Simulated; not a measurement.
## F vacancy + 1 H (rock-salt LiF host)

The numbers are results of PBE, PAW (plane waves to 420 eV), not measurements. The supercell holds 64 host sites (2×2×2 repeats of the unit cell), with a 2×2×2 shifted k-point sampling for the final energies. Sites at the start: the F site; 1 H on the vacancy's neighbours. In every charge state the H relaxes into the vacancy, so the results are for hydrogen substituting for F, not for an empty vacancy with H beside it. Finite-size correction: monopole term and site-potential alignment. Dielectric constants: PBE linear response of the host. Host gap at this level: 8.83 eV. Finite-size and sampling errors can reach tenths of an eV here. The semilocal functional narrows the gap, so deep levels can fall outside it. Spin–orbit coupling is left out. Each state is the lowest found from its start.

Formation energies E_f are given with the Fermi level at the valence-band maximum. Chemical conditions: F-rich (Δμ(F) = 0.00 eV, Δμ(H) = -2.74 eV, bounded by HF molecule; only phases computed here count, gases as isolated molecules at 0 K); Li-rich (Δμ(F) = -5.89 eV, Δμ(H) = -0.83 eV, bounded by LiH (Fm-3m); only phases computed here count, gases as isolated molecules at 0 K). Reference phases: F: F2 molecule in a box, H: H2 molecule in a box.

| charge | moment (μB) | point group | largest move off a lattice site (Å) | image correction with alignment (eV) | E_f, F-rich (eV) | E_f, Li-rich (eV) |
|---|---|---|---|---|---|---|
| +1 | 1.0 | Oh | 0.20 | 0.09 | 5.97 | -1.83 |
| 0 | not spin-polarised | Oh | 0.01 | 0.00 | 7.91 | 0.12 |
| −1* | 1.0 | Oh | 0.01 | – | – | – |

* At this level the carrier isn't localised at the defect: at charge −1 electrons occupy the conduction band. Such a state is shallow or no state of the defect, and this cell gives it no level.

Point groups are those of the whole cell at tolerances of 0.03 and 0.1 Å ("near" where only the looser one holds); none is given for unsettled states.

Transition levels above the valence-band maximum: ε(+1/0) = 1.94 eV. On the lower envelope of the bound states, inside the gap: (+1/0) at 1.94 eV.

Flagged in the runs: a doubtful potential alignment.
